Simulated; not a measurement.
# CsPbCl3, response to strain

Consider CsPbCl3 in the cubic perovskite structure (space group Pm-3m, No. 221; a = 5.736 Å).

Strains are applied to the cell and any free atomic positions relax.

Method: PBE (PAW, no SOC).

| variant | band gap | volume per atom |
|---|---|---|
| base | 2.21 eV | 37.74 Å³ |
| isotropic strain −3.00 % | 1.83 eV | 34.44 Å³ |
| isotropic strain −2.40 % | 1.91 eV | 35.08 Å³ |
| isotropic strain −1.80 % | 1.99 eV | 35.74 Å³ |
| isotropic strain −1.20 % | 2.07 eV | 36.39 Å³ |
| isotropic strain −0.60 % | 2.14 eV | 37.06 Å³ |

With Pb present, leaving out spin-orbit coupling can change the band edges. Stability against distortions was not tested. Many cubic perovskites are stable only at high temperature; tilts and polar distortions were not tested. This is not the structure that CsPbCl3 has at room temperature and ambient pressure.
